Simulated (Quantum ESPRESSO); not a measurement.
# Input and output of a self-consistent single point for SrZn2 (Imma, 6 atoms in the cell) (Quantum ESPRESSO)

Method of the run: PBEsol, GBRV 1.5 ultrasoft (PBESOL) pseudopotentials (plane waves; Quantum ESPRESSO).

Input:

```fortran
&CONTROL
    calculation = 'scf'
    prefix = 'run'
    outdir = './work'
    pseudo_dir = './'
    verbosity = 'high'
    tprnfor = .true.
    tstress = .true.
/
&SYSTEM
    ibrav = 0
    nat = 6
    ntyp = 2
    ecutwfc = 50
    ecutrho = 250
    occupations = 'smearing'
    smearing = 'gauss'
    degauss = 0.0099958
/
&ELECTRONS
    conv_thr = 1.0d-10
    mixing_beta = 0.7
/
ATOMIC_SPECIES
Sr    87.6200  sr_pbesol_v1.uspp.F.UPF
Zn    65.3800  zn_pbesol_v1.uspp.F.UPF
ATOMIC_POSITIONS {angstrom}
Sr    0.000000000    1.937206000    0.410644360
Sr    2.376075000    1.937206000    3.429306640
Zn    0.000000000    0.533893974    5.096306168
Zn    2.376075000    3.340518026   -1.256355168
Zn    2.376075000   -0.533893974    1.256355168
Zn    0.000000000    4.408305974    2.583595832
K_POINTS {automatic}
4 4 4  0 0 0
CELL_PARAMETERS {angstrom}
  -2.376075000     3.874412000     3.839951000
   2.376075000    -3.874412000     3.839951000
   2.376075000     3.874412000    -3.839951000
```

Output, abridged:

```
     Message from routine setup:
     using ibrav=0 with symmetry is DISCOURAGED, use correct ibrav instead
     G-vector sticks info
     --------------------
     sticks:   dense  smooth     PW     G-vecs:    dense   smooth      PW
     Sum        2483    1983    639                63707    45545    8267

     bravais-lattice index     =            0
     lattice parameter (alat)  =      11.2438  a.u.
     unit-cell volume          =     954.2194 (a.u.)^3
     number of atoms/cell      =            6
     number of atomic types    =            2
     number of electrons       =       100.00
     number of Kohn-Sham states=           60
     kinetic-energy cutoff     =      50.0000  Ry
     charge density cutoff     =     250.0000  Ry
     scf convergence threshold =      1.0E-10
     mixing beta               =       0.7000
     number of iterations used =            8  plain     mixing
     Exchange-correlation= SLA  PW   PSX  PSC
                           (   1   4  10   8   0   0   0)

     crystal axes: (cart. coord. in units of alat)
               a(1) = (  -0.399343   0.651166   0.645374 )
               a(2) = (   0.399343  -0.651166   0.645374 )
               a(3) = (   0.399343   0.651166  -0.645374 )

     reciprocal axes: (cart. coord. in units 2 pi/alat)
               b(1) = (  0.000000  0.767853  0.774744 )
               b(2) = (  1.252056  0.000000  0.774744 )
               b(3) = (  1.252056  0.767853  0.000000 )

     ./sr_pbesol_v1.uspp.F.UPF
     Pseudo is Ultrasoft + core correction, Zval = 10.0
     Using radial grid of  883 points,  6 beta functions with:
     Q(r) pseudized with  6 coefficients,  rinner =    1.400   1.400   1.400
                                                       1.400   1.400

     ./zn_pbesol_v1.uspp.F.UPF
     Pseudo is Ultrasoft, Zval = 20.0
     Using radial grid of  943 points,  6 beta functions with:
   [... lines left out ...]

   Crystallographic axes

     site n.     atom                  positions (cryst. coord.)
         1        Sr     tau(   1) = (  0.3034700  0.0534700  0.2500000  )
         2        Sr     tau(   2) = (  0.6965300  0.9465300  0.7500000  )
         3        Zn     tau(   3) = (  0.7324900  0.6635900  0.0689000  )
         4        Zn     tau(   4) = (  0.2675100  0.3364100  0.9311000  )
         5        Zn     tau(   5) = (  0.0946900  0.6635900  0.4311000  )
         6        Zn     tau(   6) = (  0.9053100  0.3364100  0.5689000  )

     number of k points=    18  Gaussian smearing, width (Ry)=  0.0100
                       cart. coord. in units 2pi/alat
        k(    1) = (   0.0000000   0.0000000   0.0000000), wk =   0.0312500
        k(    2) = (   0.3130141   0.1919633   0.0000000), wk =   0.1250000
        k(    3) = (  -0.6260282  -0.3839266   0.0000000), wk =   0.0625000
   [... 15 lines left out ...]

     Dense  grid:    63707 G-vectors     FFT dimensions: (  60,  60,  60)

     Smooth grid:    45545 G-vectors     FFT dimensions: (  54,  54,  54)

     Initial potential from superposition of free atoms

     starting charge      99.9379, renormalised to     100.0000

     negative rho (up, down):  1.288E-01 0.000E+00
     Self-consistent Calculation

     iteration #  1     ecut=    50.00 Ry     beta= 0.70
     Davidson diagonalization with overlap

---- Real-time Memory Report at c_bands before calling an iterative solver
           252 MiB given to the printing process from OS
           158 MiB allocation reported by mallinfo(arena+hblkhd)
------------------
     ethr =  1.00E-02,  avg # of iterations =  2.2

     Threshold (ethr) on eigenvalues was too large:
     Diagonalizing with lowered threshold

     Davidson diagonalization with overlap

---- Real-time Memory Report at c_bands before calling an iterative solver
           364 MiB given to the printing process from OS
           167 MiB allocation reported by mallinfo(arena+hblkhd)
------------------
     ethr =  2.49E-04,  avg # of iterations =  2.8

     negative rho (up, down):  1.309E-01 0.000E+00

     total energy              =   -1985.05652748 Ry
     estimated scf accuracy    <       0.24310492 Ry

     iteration #  2     ecut=    50.00 Ry     beta= 0.70
     Davidson diagonalization with overlap

   [... lines left out ...]
     estimated scf accuracy    <       0.00218146 Ry

   [... 6 blocks of this kind left out ...]

     iteration # 10     ecut=    50.00 Ry     beta= 0.70
     Davidson diagonalization with overlap

---- Real-time Memory Report at c_bands before calling an iterative solver
           392 MiB given to the printing process from OS
           196 MiB allocation reported by mallinfo(arena+hblkhd)
------------------
     ethr =  5.87E-12,  avg # of iterations =  2.1

     negative rho (up, down):  1.329E-01 0.000E+00

     total energy              =   -1985.17723839 Ry
     estimated scf accuracy    <          4.0E-10 Ry

     iteration # 11     ecut=    50.00 Ry     beta= 0.70
     Davidson diagonalization with overlap

---- Real-time Memory Report at c_bands before calling an iterative solver
           394 MiB given to the printing process from OS
           197 MiB allocation reported by mallinfo(arena+hblkhd)
------------------
     ethr =  4.03E-13,  avg # of iterations =  2.8

     negative rho (up, down):  1.329E-01 0.000E+00
     End of self-consistent calculation

          k = 0.0000 0.0000 0.0000 (  5691 PWs)   bands (ev):

  -116.2328-116.2321-116.2316-116.2314 -70.5559 -70.5534 -70.5526 -70.5519
   -70.5406 -70.5356 -70.5349 -70.5348 -70.5328 -70.5320 -70.5245 -70.5237
   -25.8587 -25.8241  -8.0564  -8.0249  -7.9345  -7.8819  -7.8643  -7.8274
   [... 5 lines left out ...]

     occupation numbers
     1.0000   1.0000   1.0000   1.0000   1.0000   1.0000   1.0000   1.0000
     1.0000   1.0000   1.0000   1.0000   1.0000   1.0000   1.0000   1.0000
     1.0000   1.0000   1.0000   1.0000   1.0000   1.0000   1.0000   1.0000
   [... 5 lines left out ...]

          k = 0.3130 0.1920 0.0000 (  5706 PWs)   bands (ev):

  -116.2326-116.2320-116.2318-116.2315 -70.5557 -70.5539 -70.5526 -70.5522
   -70.5401 -70.5370 -70.5345 -70.5329 -70.5324 -70.5310 -70.5258 -70.5249
   -25.8529 -25.8285  -8.0531  -8.0047  -7.9806  -7.8873  -7.8635  -7.8516
   [... 5 lines left out ...]

     occupation numbers
     1.0000   1.0000   1.0000   1.0000   1.0000   1.0000   1.0000   1.0000
     1.0000   1.0000   1.0000   1.0000   1.0000   1.0000   1.0000   1.0000
     1.0000   1.0000   1.0000   1.0000   1.0000   1.0000   1.0000   1.0000
   [... 5 lines left out ...]

   [... 16 blocks of this kind left out ...]

     the Fermi energy is     9.5382 ev

!    total energy              =   -1985.17723839 Ry
     estimated scf accuracy    <          1.4E-11 Ry
     smearing contrib. (-TS)   =      -0.00242623 Ry
     internal energy E=F+TS    =   -1985.17481216 Ry

     The total energy is F=E-TS. E is the sum of the following terms:
     one-electron contribution =   -1849.79477968 Ry
     hartree contribution      =     949.48041151 Ry
     xc contribution           =    -202.95950328 Ry
     ewald contribution        =    -881.90094071 Ry

     convergence has been achieved in  11 iterations

     negative rho (up, down):  1.329E-01 0.000E+00

     Forces acting on atoms (cartesian axes, Ry/au):

     atom    1 type  1   force =     0.00000000    0.00000000   -0.00128024
     atom    2 type  1   force =     0.00000000    0.00000000    0.00128024
     atom    3 type  2   force =     0.00000000   -0.00234076    0.00209215
     atom    4 type  2   force =    -0.00000000    0.00234076   -0.00209215
     atom    5 type  2   force =     0.00000000    0.00234076    0.00209215
     atom    6 type  2   force =     0.00000000   -0.00234076   -0.00209215

     Total force =     0.006535     Total SCF correction =     0.000019

     negative rho (up, down):  1.329E-01 0.000E+00
          total   stress  (Ry/bohr**3)                   (kbar)     P=      -21.50
  -0.00012576   0.00000000   0.00000000          -18.50        0.00        0.00
   0.00000000  -0.00017956   0.00000000            0.00      -26.41        0.00
   0.00000000   0.00000000  -0.00013311            0.00        0.00      -19.58

   JOB DONE.
```

The run converged in 11 iterations.

The starting cell comes from a database of computed structures (which also holds hypothetical and non-ambient phases and stackings), without a prior relaxation at this level. Its lattice was rescaled by a random factor within 2.5 % of one.

Cost on one core of a shared machine: roughly 4 min.
